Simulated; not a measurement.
Band offset of SrTiO3/SrHfO3 (001) on SrTiO3 by the potential line-up, from a (001) superlattice of 5 unit cells of SrTiO3 and 3 of SrHfO3 (both in the cubic perovskite type), in-plane lattice that of SrTiO3; both interfaces are alike, as the two materials share the SrO plane there; the cell holds Sr8O24Ti5Hf3 (SrHfO3 held in this type, which need not be the stable form; untilted and non-polar, as the cell's symmetry holds it, where a distortion can lie lower). Offsets are the edge of SrHfO3 less that of SrTiO3.

Methods: PBE (plane waves to 420 eV, PAW); HSE06 (plane waves to 420 eV, PAW). Geometries and values that name no level are of the first. No spin–orbit coupling; the runs are not spin-polarised; PBE gaps are too small against experiment. Its k-point mesh 6×6×1, Fermi–Dirac width 0.01 eV. HSE06 ran on meshes of its own (5×5×5); its edges and gaps are taken over the mesh and over extra points off it, mostly where PBE has its edges.

```json
[
 {"quantity (eV)": "valence edge over the bulk's mean potential (HSE06)", "SrTiO3": "4.827", "SrHfO3": "4.807"},
 {"quantity (eV)": "conduction edge over the same (HSE06)", "SrTiO3": "8.103", "SrHfO3": "10.054"}
]
```

In the superlattice the mean electrostatic potential energy in SrHfO3 lies -0.059 eV against that in SrTiO3 (PBE).

Problem. Work out the offsets and the type of alignment.

Solution. Valence: 4.807 − (4.827) + (-0.059) = -0.08 eV. Conduction: 10.054 − (8.103) + (-0.059) = +1.89 eV. By these numbers the junction is type I (straddling), but the valence edges lie so close that a small error in the line-up or the edges could turn it into type II (staggered).
